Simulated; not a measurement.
## ZnS, element substitutions

The reference is ZnS in the wurtzite structure (space group P6_3mc, No. 186; a = 3.782 Å, c = 6.208 Å).

Each row replaces one element on all its sites; cell and atoms are relaxed.

All numbers come from PBEsol/PAW, scalar-relativistic without spin-orbit coupling.

| variant | c/a ratio | volume per atom | band gap |
|---|---|---|---|
| base | 1.641 | 19.23 Å³ | 2.15 eV |
| Zn → Ga | 2.106 | 21.61 Å³ | [?] |
| Zn → Zr | 2.300 | [?] | under 0.05 eV |
| Zn → Ag | [?] | [?] | zero |

**Question.** Some entries are withheld; estimate them.

**Answer.** 
- Zn → Ga, band gap: zero
- Zn → Zr, volume per atom: 20.90 Å³
- Zn → Ag, c/a ratio: 1.772
- Zn → Ag, volume per atom: 21.60 Å³

A substituted structure can be a hypothetical phase: it was relaxed in the symmetry of its start and not tested for stability. Whether a small gap is open or closed can change with the level of theory.
